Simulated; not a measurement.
## Cs2AgBiBr6, response to strain

The reference is Cs₂AgBiBr₆ (space group Fm-3m, No. 225; a = 11.477 Å). Axes: x, y, z lie along the cube axes.

Strains are applied to the cell and any free atomic positions relax; under biaxial strain the out-of-plane vector relaxes too; under stress the whole cell relaxes.

All numbers come from Kohn–Sham DFT with the PBE functional, run with PAW and 420 eV plane waves, no SOC, earlier PAW set. The k-mesh is 5×5×5, centred on Γ. It misses X and L, where the band edges of this indirect-gap compound lie, so the gaps can be too wide and their small shifts with strain are unreliable.

Notes on the quantities. energy relative to the base: free energy F; pressure: mean of the normal stresses, compression positive.

| variant | energy relative to the base | band gap | volume per atom | pressure |
|---|---|---|---|---|
| base | 0 meV/atom | 1.33 eV | 37.79 Å³ | 0.01 GPa |
| biaxial strain −2.05 %, plane normal [111], relaxed out of plane | +2.9 meV/atom | 1.28 eV | [?] | 0.41 GPa |
| biaxial strain +2.75 %, plane normal [111], relaxed out of plane | [?] | 1.31 eV | 38.75 Å³ | -0.47 GPa |
| isotropic strain +4.08 % | [?] | 1.52 eV | 42.61 Å³ | -1.70 GPa |
| uniaxial strain ε_xx = −0.63 % | +0.2 meV/atom | 1.29 eV | 37.56 Å³ | 0.14 GPa |
| uniaxial strain ε_yy = +4.87 % | +6.4 meV/atom | 1.30 eV | 39.63 Å³ | -0.71 GPa |
| tensor shear ε_xy = +2.65 % | +2.2 meV/atom | 1.30 eV | 37.77 Å³ | 0.03 GPa |
| uniaxial stress, 1 GPa tension along z | +14 meV/atom | 1.15 eV | 39.94 Å³ | – |
| tensor shear ε_yz = −0.22 % | 0.0 meV/atom | 1.33 eV | 37.79 Å³ | 0.01 GPa |

Problem. What belongs in the blanks?

Solution. 
- biaxial strain −2.05 %, plane normal [111], relaxed out of plane, volume per atom: 37.11 Å³
- biaxial strain +2.75 %, plane normal [111], relaxed out of plane, energy relative to the base: +4.6 meV/atom
- isotropic strain +4.08 %, energy relative to the base: +30 meV/atom

With Bi present, leaving out spin-orbit coupling can change the band edges. Beyond what the load breaks, stability against distortions was not tested.
